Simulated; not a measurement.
A calculation on fluorite SrF2 returned lattice constant a 5.908 Å, cohesive energy 5.10 eV/atom.

For reference: cohesive energy 5.34 ± 0.03 eV/atom (worked out here from tabulated enthalpies at 298 K, copied from a table, unchecked, brought to a static lattice with a Debye model, atoms in their spin–orbit ground levels; inputs from the CRC Handbook).

### Question
Which level of theory produced these numbers?
(A) r²SCAN-D4
(B) RPBE
(C) PBE-D3(BJ)
(D) BLYP

### Answer
D, BLYP

The others give: r²SCAN-D4 5.780 Å, 5.47 eV/atom; PBE-D3(BJ) 5.817 Å, 5.38 eV/atom; RPBE 5.963 Å, 4.95 eV/atom.

Unless a cell is named, each level is at its own relaxed cell (BLYP 17.19, PBE-D3(BJ) 16.40, r²SCAN-D4 16.09, RPBE 17.67 Å³/atom).

The program's density-functional and Hartree–Fock values are scalar-relativistic unless marked +SOC, with PAW data made under PBE.
